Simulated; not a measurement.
A calculation on Ta₂Si (I4/mcm, No. 140; start mp-2783) returned lattice constant a 6.092 Å, lattice parameter c 5.010 Å, equilibrium volume per atom 15.50 Å³/atom, formation enthalpy -0.586 eV/atom.

Problem. Which level of theory produced these numbers?
A) PBEsol
B) LDA
C) PBE-D4
D) PBE

Solution. B, LDA

The others give: PBE 6.192 Å, 5.083 Å, 16.24 Å³/atom, -0.562 eV/atom; PBEsol 6.137 Å, 5.040 Å, 15.82 Å³/atom, -0.607 eV/atom; PBE-D4 6.160 Å, 5.054 Å, 15.98 Å³/atom, -0.604 eV/atom.

Unless a cell is named, each level is at its own relaxed cell (LDA 15.50, PBE 16.24, PBE-D4 15.98, PBEsol 15.82 Å³/atom).

Caveats: the relaxation could not lower the start's symmetry, so the cell can be a saddle point above a distorted one (PBE, PBEsol, PBE-D4, LDA). The program's density-functional and Hartree–Fock values are scalar-relativistic unless marked +SOC, with PAW data made under PBE.

A start named mp-… is a Materials Project structure, which can be a computed phase never made.
